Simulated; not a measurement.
## A computed series for hypothetical rutile SnS2: element substitutions

Consider SnS2 in the rutile structure (space group P4_2/mnm, No. 136; a = 6.201 Å, c = 3.807 Å; a hypothetical phase, not in the database extracts checked).

Each row replaces one element on all its sites; cell and atoms are relaxed.

Level of theory: PBE, no SOC, earlier PAW set.

| change | lattice parameter a | c/a ratio |
|---|---|---|
| base | 6.201 Å | 0.614 |
| Sn → Si | 5.747 Å | 0.575 |
| Sn → Ge | 5.994 Å | 0.580 |
| S → Pt | 5.594 Å | 0.802 |

Whether these cells are dynamically stable was not tested. As relaxed here, SiS2, GeS2 and SnPt2 are hypothetical phases, not in the database extracts checked. All final runs are without spin polarisation. SnPt2 changed shape or symmetry markedly on relaxing and may have left the parent's structure type.
